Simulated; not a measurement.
# ZrSiO4: pressure series

Take ZrSiO₄ (space group I4_1/amd, No. 141; a = 6.6776 Å, c = 6.0239 Å) as the base.

Cell and atoms are relaxed at each pressure.

The values are results of PBE, PAW, 420 eV (scalar-relativistic without spin-orbit coupling), earlier PAW set, not measurements.

Notes on the quantities. band gap: an upper bound: an edge found on the path is not a true extremum; the base alone; enthalpy: H = E + PV relative to the base's energy.

```
change           band gap       enthalpy  c/a ratio  lattice parameter a
---------------  --------  -------------  ---------  -------------------
base              4.61 eV              –      0.902              6.678 Å
pressure 9 GPa    4.84 eV  +0.62 eV/atom      0.909              6.573 Å
pressure 18 GPa   5.04 eV  +1.21 eV/atom      0.912              6.490 Å
pressure 60 GPa   5.67 eV  +3.77 eV/atom      0.918              6.231 Å
```

Load acts through the strain it causes; cell and atoms are relaxed under it. Whether these cells are dynamically stable was not tested. Competing high-pressure phases were not computed.
